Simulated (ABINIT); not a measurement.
## A self-consistent single point of MoC (P6_3/mmc, 8 atoms in the cell) with ABINIT

Method: PBEsol, norm-conserving pseudopotentials (PseudoDojo nc-sr-04 PBEsol standard) (plane waves; ABINIT).

Input:

```
# MoC, PseudoDojo nc-sr-04 PBEsol standard
pp_dirpath "./"
pseudos "Mo.upf, C.upf"
acell 3*1.0 Angstrom
rprim
         2.9630400506   -0.0000000117    0.0000000000
        -1.4815200151    2.5660679621    0.0000000000
         0.0000000000    0.0000000000   10.8209770000
natom 8
ntypat 2
znucl 42 6
typat 1 1 1 1 2 2 2 2
xred
         0.6666666667    0.3333333333    0.8788000000
         0.3333333333    0.6666666667    0.1212000000
         0.3333333333    0.6666666667    0.3788000000
         0.6666666667    0.3333333333    0.6212000000
         0.0000000000    0.0000000000    0.0000000000
         0.0000000000    0.0000000000    0.5000000000
         0.6666666667    0.3333333333    0.2500000000
         0.3333333333    0.6666666667    0.7500000000
ecut 1116 eV
ixc -116133
occopt 3
tsmear 0.00499791
nband 46
kptopt 1
ngkpt 11 11 3
nshiftk 1
shiftk 0 0 0
nstep 100
tolvrs 1.0e-12
prtwf 0
prtden 0
prtvol 1
enunit 1
```

The program printed (abridged):

```
 Symmetries : space group P6_3/m m c (#194); Bravais hP (primitive hexag.)

 -outvars: echo values of preprocessed input variables --------
            acell      1.8897261329E+00  1.8897261329E+00  1.8897261329E+00 Bohr
             ecut      4.10122471E+01 Hartree
           enunit           1
              ixc     -116133
         kptrlatt       11    0    0      0   11    0      0    0    3
          kptrlen      6.13460491E+01
            natom           8
            nband          46
            ngfft          36      36     120
             nkpt          32
            nstep         100
             nsym          24
           ntypat           2
           occopt           3
            rprim      2.9630400506E+00 -1.1700000000E-08  0.0000000000E+00
                      -1.4815200151E+00  2.5660679621E+00  0.0000000000E+00
                       0.0000000000E+00  0.0000000000E+00  1.0820977000E+01
          spgroup         194
           tolvrs      1.00000000E-12
           tsmear      4.99791000E-03 Hartree
            typat      1  1  1  1  2  2  2  2
             xred      6.6666666667E-01  3.3333333333E-01  8.7880000000E-01
                       3.3333333333E-01  6.6666666667E-01  1.2120000000E-01
                       3.3333333333E-01  6.6666666667E-01  3.7880000000E-01
                       6.6666666667E-01  3.3333333333E-01  6.2120000000E-01
                      -9.2518585385E-17 -1.8503717077E-16 -6.9388939039E-17
                      -9.2518585385E-17 -1.8503717077E-16  5.0000000000E-01
                       6.6666666667E-01  3.3333333333E-01  2.5000000000E-01
                       3.3333333333E-01  6.6666666667E-01  7.5000000000E-01
            znucl       42.00000    6.00000

== DATASET  1 ==================================================================

 Real(R)+Recip(G) space primitive vectors, cartesian coordinates (Bohr,Bohr^-1):
 R(1)=  5.5993342 -0.0000000  0.0000000  G(1)=  0.1785927  0.1031105  0.0000000
 R(2)= -2.7996671  4.8491657  0.0000000  G(2)=  0.0000000  0.2062210  0.0000000
 R(3)=  0.0000000  0.0000000 20.4486830  G(3)=  0.0000000  0.0000000  0.0489029
 Unit cell volume ucvol=  5.5522467E+02 bohr^3
 Angles (23,13,12)=  9.00000000E+01  9.00000000E+01  1.20000000E+02 degrees

 getcut: wavevector=  0.0000  0.0000  0.0000  ngfft=  36  36 120
         ecut(hartree)=     41.012   => boxcut(ratio)=   2.03561

12 -116133 2 -1 1640                          pspcod,pspxc,lmax,lloc,mmax
     nproj     2     2     2

12 -116133 1 -1 1248                          pspcod,pspxc,lmax,lloc,mmax
     nproj     2     2     0

   5.84610631E+03                                ecore*ucvol(ha*bohr**3)

_setup2: Arith. and geom. avg. npw (full set) are    6964.785    6964.753

--- !BeginCycle
solver: {iscf: 7, nstep: 100, nline: 4, wfoptalg: 0, }
tolerances: {tolvrs: 1.00E-12, }
...

     iter   Etot(hartree)      deltaE(h)  residm     vres2
 ETOT  1  -303.64958629024    -3.036E+02 1.523E-01 6.461E+03
 ETOT  2  -301.66344392793     1.986E+00 8.057E-02 1.675E+04
 ETOT  3  -305.11730880073    -3.454E+00 1.193E-01 6.561E+01
 ETOT  4  -305.12701483754    -9.706E-03 2.524E-02 1.933E+01
 ETOT  5  -305.12809922716    -1.084E-03 2.310E-03 1.748E+01
 ETOT  6  -305.12965107516    -1.552E-03 3.146E-03 1.173E+00
   [... 4 lines left out ...]
 ETOT 11  -305.12991250278    -1.550E-09 3.290E-04 3.483E-07
 ETOT 12  -305.12991250286    -8.902E-11 4.312E-04 1.040E-08
 ETOT 13  -305.12991250287    -6.366E-12 2.096E-04 1.480E-09
 ETOT 14  -305.12991250287    -1.194E-12 2.991E-04 1.801E-11
 ETOT 15  -305.12991250287    -2.956E-12 1.259E-04 8.889E-13

 At SCF step   15       vres2   =  8.89E-13 < tolvrs=  1.00E-12 =>converged.

 Cartesian components of stress tensor (hartree/bohr^3)
  sigma(1 1)= -4.41605938E-06  sigma(3 2)=  0.00000000E+00
  sigma(2 2)= -4.41605938E-06  sigma(3 1)=  0.00000000E+00
  sigma(3 3)=  1.13688123E-04  sigma(2 1)= -4.98744349E-13

 ----iterations are completed or convergence reached----

 reduced coordinates (array xred) for    8 atoms
       0.666666666667      0.333333333333      0.878800000000
       0.333333333333      0.666666666667      0.121200000000
       0.333333333333      0.666666666667      0.378800000000
       0.666666666667      0.333333333333      0.621200000000
      -0.000000000000     -0.000000000000     -0.000000000000
      -0.000000000000     -0.000000000000      0.500000000000
       0.666666666667      0.333333333333      0.250000000000
       0.333333333333      0.666666666667      0.750000000000
 cartesian forces (eV/Angstrom) at end:
    1     -0.00000000000000    -0.00000000000000     0.11915317319302
    2      0.00000000000000    -0.00000000000000    -0.11915317319302
    3     -0.00000000000000    -0.00000000000000     0.11915317319302
    4      0.00000000000000     0.00000000000000    -0.11915317319302
    5     -0.00000000000000     0.00000000000000     0.00000000000000
    6     -0.00000000000000     0.00000000000000     0.00000000000000
    7     -0.00000000000000    -0.00000000000000     0.00000000000000
    8     -0.00000000000000     0.00000000000000     0.00000000000000
 frms,max,avg= 4.8644079E-02 1.1915317E-01   0.000E+00  0.000E+00  0.000E+00 e/A
 length scales=  1.889726132886  1.889726132886  1.889726132886 bohr
              =  1.000000000000  1.000000000000  1.000000000000 angstroms
 Fermi (or HOMO) energy (eV) =  16.26558   Average Vxc (eV)= -13.95526
 Eigenvalues (   eV  ) for nkpt=  32  k points:
 kpt#   1, nband= 46, wtk=  0.00275, kpt=  0.0000  0.0000  0.0000 (reduced coord)
 -45.35882  -45.32143  -45.31102  -45.27323  -19.93396  -19.60277  -19.49284  -19.14614
 -19.14614  -19.14115  -19.12154  -19.12154  -19.10252  -19.10252  -19.07772  -19.07772
   2.24832    3.35200    3.83838    5.74824    8.22305   10.09268   11.20674   11.20674
  11.29263   12.05674   12.05674   12.47336   12.76222   12.76222   14.62675   14.62675
  14.93256   14.93256   15.49759   16.05327   16.05327   16.56546   16.56546   16.58509
  16.58509   16.60835   17.03031   17.04801   17.04801   19.04500
 prteigrs : prtvol=0 or 1, do not print more k-points.

--- !EnergyTerms
comment             : Components of total free energy in Hartree
kinetic             :  1.05025559990421E+02
hartree             :  3.82682072021961E+01
xc                  : -4.95420839902798E+01
Ewald energy        : -2.65248741556529E+02
psp_core            :  1.05292624833554E+01
local_psp           : -1.77746359122079E+02
non_local_psp       :  3.35937512956751E+01
internal            : -3.05120403697240E+02
'-kT*entropy'       : -9.50880563476899E-03
total_energy        : -3.05129912502875E+02
total_energy_eV     : -8.30300717628394E+03
band_energy         : -1.47078042889091E+01
...

-Cartesian components of stress tensor (GPa)         [Pressure= -1.0283E+00 GPa]
- sigma(1 1)= -1.29924931E-01  sigma(3 2)=  0.00000000E+00
- sigma(2 2)= -1.29924931E-01  sigma(3 1)=  0.00000000E+00
- sigma(3 3)=  3.34481949E+00  sigma(2 1)= -1.46735629E-08

 Calculation completed.
```

The run converged in 15 iterations.

The starting cell comes from a database of computed structures (which also holds hypothetical and non-ambient phases and stackings), without a prior relaxation at this level. Its lattice was rescaled by a random factor within 2.5 % of one. Spin polarisation is off.

Cost on one core of a shared machine: roughly 9 min.
